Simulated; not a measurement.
Take Al in the fcc (Cu type) structure (space group Fm-3m, No. 225; a = 4.0408 Å; relaxed with 0.1 eV smearing) as the base. Axes: x, y, z lie along the cube axes.

All numbers come from PBE, PAW, 420 eV (without spin-orbit coupling), earlier PAW set.

Strains are applied to the cell and any free atomic positions relax; under biaxial strain the out-of-plane vector relaxes too.

One change was made to it. Results:

The energy increases by 9.0 meV/atom; the shortest interatomic distance shrinks by 0.067 Å, from 2.857 Å to 2.790 Å.

Task: What was done to the base?
A. isotropic strain +3.62 %
B. strain tensor (xx, yy, zz, yz, xz, xy) = (−1.95, −1.66, −0.73, −0.29, −1.01, +0.20) %
C. biaxial strain −3.45 %, plane normal [110], relaxed out of plane
D. biaxial strain −1.71 %, plane normal [111], relaxed out of plane

Result: B, strain tensor (xx, yy, zz, yz, xz, xy) = (−1.95, −1.66, −0.73, −0.29, −1.01, +0.20) %. For comparison, the energy relative to the base in the other runs: biaxial strain −1.71 %, plane normal [111], relaxed out of plane gives +3.8 meV/atom; biaxial strain −3.45 %, plane normal [110], relaxed out of plane gives +16 meV/atom; isotropic strain +3.62 % gives +41 meV/atom.

No phonon test of stability was made.
